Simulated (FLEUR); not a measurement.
Worked example: self-consistent single point of ZnTe (F-43m, 2 atoms in the cell) in FLEUR.

Method: PBE, all-electron FLAPW (FLEUR), scalar-relativistic valence with spin-orbit coupling in second variation run with FLEUR.

```yaml
crystal:
  lattice:
    - [0.00000, 3.03575, 3.03575]
    - [3.03575, 0.00000, 3.03575]
    - [3.03575, 3.03575, 0.00000]
  atoms:
    - { symbol: Zn, position: [0.50000, 0.50000, 0.50000] }
    - { symbol: Te, position: [0.25000, 0.25000, 0.25000] }
```

Reference input (self-consistent single point, DFT, PBE, all-electron FLAPW (FLEUR), scalar-relativistic valence): Kmax = 4.4 1/bohr; GmaxXC = 17.6 1/bohr; xcFunctional = pbe; jspins = 1; l_soc = F; mode = hist; fermiSmearingEnergy = 0.0001 Htr; mesh (inpgen div1-3) = 6 6 6; inpgen gamma flag = true; Gmax = 17.6 1/bohr; numbands = 0; maxIterBroyd = 15. This run's input differs from it in these lines:

```diff
@@ -15,2 +15,3 @@
 &kpt div1=6 div2=6 div3=6 gamma=t /
+&soc 0.0 0.0 /
 &end /
@@ -28,5 +29,5 @@
       <magnetism jspins="1"/>
-      <soc l_soc="F" theta="0.0" phi="0.0" spav="F"/>
+      <soc l_soc="T" theta="0.0" phi="0.0" spav="F"/>
       <expertModes spex="0" secvar="F"/>
-      <geometryOptimization l_f="T" forcealpha="1.0" forcemix="BFGS" epsdisp="0.00001" epsforce="0.00001"/>
+      <geometryOptimization l_f="F" forcealpha="1.0" forcemix="BFGS" epsdisp="0.00001" epsforce="0.00001"/>
       <ldaU l_linMix="F" mixParam="0.05" spinf="1.0"/>
```

Output (repeated stretches shortened):

```
 Iteration:     1   Distance:       5.72914575 me/bohr^3
 Iteration:     2   Distance:       5.00539164 me/bohr^3
 Iteration:     3   Distance:       3.32201340 me/bohr^3
 Iteration:     4   Distance:       1.36207633 me/bohr^3
 Iteration:     5   Distance:       0.77414349 me/bohr^3
   [... 6 lines left out ...]
 Iteration:    12   Distance:       0.00050001 me/bohr^3
 Iteration:    13   Distance:       0.00004713 me/bohr^3
 Iteration:    14   Distance:       0.00002123 me/bohr^3
 Iteration:    15   Distance:       0.00000820 me/bohr^3
 Run finished successfully
 Stop message:
   all done

[file out, last iteration]
             iter=     15
[...]
          total density-effective poten   -1.4174994455E+04
          total charge density-energy d   -2.4787926218E+02
 Updated energy parameters for spin:           1
[...]
 fermi energy and band-weighting factors:
   [... 8 lines left out ...]

[...]
FERMIE:
          first approx. to ef    (T=0)  :   0.200085 htr   (energy of the highest occ. eigenvalue)
          number of occ. states  (T=0)  :       1624
          first approx. to seigv (T=0)  : -23.737600 htr
          sum of weights of occ. states :  28.000000
          sum of semicore charge        :   0.000000 e
FERHIS:  Fermi-Energy by histogram:
          bandgap                     :   0.038516 htr
   [... lines left out ...]
          charge neutrality (T=0)     :   0.000000    (zero if the highest occ. eigenvalue is "entirely" occupied)
 Direct bandgap for spin            1 :    3.8516488320137821E-002  Htr
 ---->    free energy=                     -8593.0694371810 htr
   [... lines left out ...]
 TOTAL FORCE FOR ATOM TYPE=  2  X=  2.868   Y=  2.868   Z=  2.868
                       FX_TOT= 0.000000 FY_TOT= 0.000000 FZ_TOT= 0.000000
No new postions, force convergence required= 0.00001; max force distance= 0.00000
---->    distance of charge densities for spin  1                 it=   15:     0.000008 me/bohr**3
GENERALIZED ANDERSON MIXING: alpha=   0.05000 History-length=0
     ******* it= 15  is completed********
```

The run converged in 15 iterations. Against the reference run the gap on the mesh goes from 1.327 to 1.048 eV.

The starting cell comes from a database of computed structures (which also holds hypothetical and non-ambient phases and stackings), without a prior relaxation at this level. Its lattice was rescaled by a random factor within 2.5 % of one. Values depend on the basis (sphere radii, cutoffs, local orbitals), which need not be converged.

Cost on one core of a shared machine: roughly 2 min.
